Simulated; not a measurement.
**Lu, response to strain**

Consider Lu in the hcp (Mg type) structure (space group P6_3/mmc, No. 194; a = 3.5062 Å, c = 5.4820 Å; relaxed with 0.1 eV smearing). Axes: x lies along a and z along c of the hexagonal cell.

Strains are applied to the cell and any free atomic positions relax.

Calculations: PBE/PAW, without spin-orbit coupling.

Candidates:
(a) tensor shear ε_xz = +1.14 %
(b) tensor shear ε_xz = +2.00 %
(c) tensor shear ε_xz = +0.86 %
(d) tensor shear ε_xz = +0.29 %
(e) tensor shear ε_xz = +1.43 %

Notes on the quantities. energy relative to the base: free energy F.

Question: Order them by energy relative to the base, lowest first.

Answer: (d) tensor shear ε_xz = +0.29 % (+0.1 meV/atom), (c) tensor shear ε_xz = +0.86 % (+0.8 meV/atom), (a) tensor shear ε_xz = +1.14 % (+1.5 meV/atom), (e) tensor shear ε_xz = +1.43 % (+2.3 meV/atom), (b) tensor shear ε_xz = +2.00 % (+4.5 meV/atom)

No phonon test of stability was made.
